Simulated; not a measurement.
Starting geometry of a relaxation of a model of amorphous Zr22O42 on rock-salt TiN (111), as a machine-learned potential (CHGNet) left it. It is a model cell: composition and starting density were chosen by hand.

```xyz
148
Lattice="9.0090 0.0000 0.0000 0.0000 10.4027 0.0000 0.0000 0.0000 19.4011" Properties=species:S:1:pos:R:3 pbc="T T T"
N      1.5302     0.7830     0.5423
N      8.9813     3.3010     0.5974
N      1.2849     5.8210     0.3095
N      0.0291     8.6352     0.4598
N      4.5287     0.8448     0.2726
N      2.9666     3.5049     0.4028
N      4.5718     6.0994     0.4628
N      3.1046     8.6068     0.3262
N      7.5928     0.9179     0.3937
N      6.0008     3.4624     0.5155
N      7.5073     6.0814     0.3704
N      6.0319     8.6563     0.5017
N      8.9614    10.3578     2.8240
N      1.5182     2.5023     2.7895
N      8.9931     5.1898     2.7638
N      1.4305     7.7989     2.7836
N      3.0181    10.3369     2.7339
N      4.4832     2.5303     2.7302
N      2.9878     5.0887     2.8045
N      4.5743     7.8346     2.8202
N      6.0126     0.0363     2.7496
N      7.4719     2.5736     2.7948
N      5.9996     5.1915     2.7628
N      7.5136     7.8075     2.7774
N      1.4811     4.2854     5.1089
N      9.0064     1.6953     5.1514
N      1.4979     9.4696     5.1364
N      8.9789     6.9016     5.1441
N      4.4195     4.2621     5.0779
N      2.9648     1.6580     5.1462
N      4.4790     9.5268     5.1019
N      2.9849     6.8722     5.0718
N      7.5353     4.2797     5.0534
N      5.9697     1.7463     5.1186
N      7.4986     9.5663     5.1676
N      6.0371     6.9974     5.0624
N      1.4630     0.7271     7.4852
N      8.9980     3.4523     7.3643
N      1.4362     5.9794     7.4563
N      9.0043     8.6598     7.4599
N      4.4407     0.8311     7.3358
N      2.9852     3.4392     7.4505
N      4.4644     6.1402     7.4020
N      3.0221     8.4864     7.4274
N      7.4091     0.9564     7.4730
N      5.9741     3.3264     7.5865
N      7.6039     6.0288     7.6409
N      5.9915     8.6316     7.3966
Ti     0.0979     1.6008     1.5388
Ti     1.5081     4.3342     1.4269
Ti     0.0849     6.8748     1.2675
Ti     1.6422     9.3554     1.2324
Ti     3.0313     1.7439     1.2256
Ti     4.4549     4.4245     1.2729
Ti     4.1139     7.3179    18.3493
Ti     4.4835     9.4608     1.2856
Ti     6.0187     1.7286     1.3014
Ti     7.5028     4.3444     1.3130
Ti     6.0130     6.9247     1.3580
Ti     7.5711     9.5161     1.2793
Ti     1.5109     0.7757     3.9795
Ti     9.0044     3.4406     3.9267
Ti     1.5203     6.0617     3.8495
Ti     8.9854     8.6362     3.9600
Ti     4.4890     0.8278     3.9043
Ti     2.9891     3.4000     3.9474
Ti     4.4764     6.0311     3.8880
Ti     3.0045     8.5866     3.8258
Ti     7.4721     0.8657     3.9531
Ti     5.9626     3.4873     3.9545
Ti     7.4517     6.0555     3.9938
Ti     6.0318     8.6827     3.9130
Ti     8.8851    10.3823     6.5920
Ti     1.4654     2.5144     6.5700
Ti     8.9400     5.1581     6.4017
Ti     1.4466     7.7443     6.5479
Ti     2.9925    10.2833     6.5412
Ti     4.4922     2.5621     6.5018
Ti     3.0499     5.1969     6.5082
Ti     4.5810     7.7594     6.3748
Ti     5.9729    10.3681     6.5669
Ti     7.4639     2.6417     6.4588
Ti     5.9883     5.0141     8.4231
Ti     7.4793     7.6881     6.6558
Zr     4.9961     2.6959    12.4036
Zr     0.7649     7.2062    12.0747
Zr     8.3320     2.2159    18.0712
Zr     3.3554    10.2363    14.4597
Zr     5.7317     8.0592    15.6442
Zr     1.4183    10.3252     9.6334
Zr     4.6003     6.5649    12.9718
Zr     7.0901     1.2897    15.2274
Zr     1.4804     4.7740    17.7539
Zr     3.5966     7.1795     9.3477
Zr     0.1085     5.5091     9.3956
Zr     4.6743     0.5682    17.4502
Zr     1.5301     3.7310    12.4645
Zr     8.3023     0.4685    12.0070
Zr     4.6452     9.5116    11.4957
Zr     0.2606     9.2776    15.3690
Zr     3.2048     3.2852     9.6625
Zr     7.6728     6.2299    17.3517
Zr     6.9784     2.2230     9.6252
Zr     7.3690     4.4260    13.9901
Zr     1.5277     2.3589    15.4481
Zr     2.1244     6.6035    15.2112
O      8.5267     2.8611    14.9026
O      3.4365     3.7835    11.6303
O      3.0102     6.2618    17.4555
O      1.8573     4.5599    15.7252
O      4.5171     5.1141     9.5754
O      6.0032     2.7005    14.2645
O      6.0785     7.7516    13.6801
O      6.9908     2.2581    11.7297
O      2.7434     2.8909    13.9216
O      2.2416     8.7209    15.6807
O      3.6008     8.7112    13.1122
O      1.4608     0.4634    14.4335
O      0.5815     2.0322    12.2867
O      8.7564     0.7386    16.5564
O      7.0909     5.6441    15.4741
O      3.2655     1.2235    16.2541
O      5.6930     4.8195    12.7978
O      4.7752     7.4165    11.0345
O      7.6533     8.3304    16.3445
O      1.2863     4.0703    10.2379
O      4.1613     6.6906    15.0371
O      5.4089    10.2348    15.3953
O      6.5250    10.0041    11.2886
O      4.2351     0.7953    12.7713
O      8.3490     6.6859    10.7716
O      1.8776     6.7449    10.2148
O      0.4911     7.6934    14.0605
O      7.9258    10.2820    14.0010
O      7.3472     4.2628     9.6453
O      6.3826     1.7373    17.1889
O      8.2758     4.2781    17.6440
O      0.6009     6.5243    16.8484
O      5.0103     2.2888    10.1735
O      0.6668     9.3032    11.4276
O      8.9585     5.0704    12.8810
O      8.5914     0.9000     9.9110
O      3.2754     9.2622     9.9650
O      4.5009     8.9855    17.3885
O      5.7069     6.8199    17.4520
O      2.4240     1.4768    10.0649
O      2.4235     6.1023    13.0647
O      1.2827     2.6943    17.5250
```

These are PBE, scalar-relativistic without spin-orbit coupling (plane waves to 420 eV, PAW) values and carry that method's errors. Sampling: a 2×2×1 Γ-centred mesh; Fermi-Dirac width 0.1 eV; no spin polarisation. The cell may change along c alone.

Neighbours within N-N 1.70 Å, N-Ti 2.60 Å, N-Zr 2.71 Å, N-O 1.64 Å, Ti-Ti 3.12 Å, Ti-Zr 3.27 Å, Ti-O 2.49 Å, Zr-Zr 3.41 Å, Zr-O 2.54 Å, O-O 1.58 Å count as bonded. Two cations that share two anions don't count as bonded, nor two that share one unless they lie closer than Ti-Ti 3.04 Å, Ti-Zr 3.18 Å, Zr-Zr 3.32 Å.

**Question.** What does the relaxation do?

**Answer.** The energy falls by 9 meV/atom in 23 steps, and the largest force component goes from 0.84 to 0.026 eV/Å. The run converged. The volume changes by +0.1 %, to 1820.1 Å³ (the energy change holds a step of up to some meV/atom where a fresh plane-wave basis is taken at the new cell). Stress components of up to 0.9 GPa stay. Mean coordination at one set of cut-offs (metal atoms count anions alone where O, N, F or Cl are present; crystal and film together): N 4.62 to 4.62, Ti 5.94 to 5.94, Zr 5.82 to 5.77, O 2.86 to 2.83.

**Question.** Which 6 atoms move most, and how (Å, apart from the cell's own change and a common shift)?

**Answer.** 
```tsv
atom	dx	dy	dz
O141	0.24	-0.56	0.35
Zr88	-0.03	0.63	-0.24
O117	-0.45	0.47	0.06
O113	-0.47	0.28	-0.22
O116	-0.32	-0.26	0.33
O107	-0.20	-0.09	0.47
```
